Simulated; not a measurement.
# Pressure series in Mg2Sn

Base system: Mg₂Sn (space group Fm-3m, No. 225; a = 6.816 Å).

Cell and atoms are relaxed at each pressure.

Levels (PAW): PBE (420 eV, no SOC); r2SCAN (500 eV, scalar-relativistic without spin-orbit coupling).

The base cell above is that of PBE; each level relaxes its own structures.

```json
[
 {"case": "pressure −2 GPa", "band gap, PBE": "zero", "band gap, r2SCAN": "[?]"},
 {"case": "pressure −1 GPa", "band gap, PBE": "zero", "band gap, r2SCAN": "0.16 eV"},
 {"case": "pressure 1.8 GPa", "band gap, PBE": "zero", "band gap, r2SCAN": "[?]"},
 {"case": "pressure 4.2 GPa", "band gap, PBE": "zero", "band gap, r2SCAN": "0.34 eV"},
 {"case": "pressure 9 GPa", "band gap, PBE": "zero", "band gap, r2SCAN": "[?]"},
 {"case": "pressure 18 GPa", "band gap, PBE": "zero", "band gap, r2SCAN": "0.14 eV"},
 {"case": "pressure 30 GPa", "band gap, PBE": "zero", "band gap, r2SCAN": "[?]"},
 {"case": "pressure 45 GPa", "band gap, PBE": "zero", "band gap, r2SCAN": "zero"},
 {"case": "pressure 60 GPa", "band gap, PBE": "zero", "band gap, r2SCAN": "zero"}
]
```

**Question.** Complete the table.

**Answer.** 
- pressure −2 GPa, band gap, r2SCAN: 0.11 eV
- pressure 1.8 GPa, band gap, r2SCAN: 0.26 eV
- pressure 9 GPa, band gap, r2SCAN: 0.26 eV
- pressure 30 GPa, band gap, r2SCAN: zero

The two levels differ by at most about 0.34 eV. PBE gives no gap at any of these pressures, so it shows nothing of the rise and fall of the gap under r2SCAN.

Load acts through the strain it causes; cell and atoms are relaxed under it. Stability against distortions was not tested. Competing high-pressure phases were not computed.
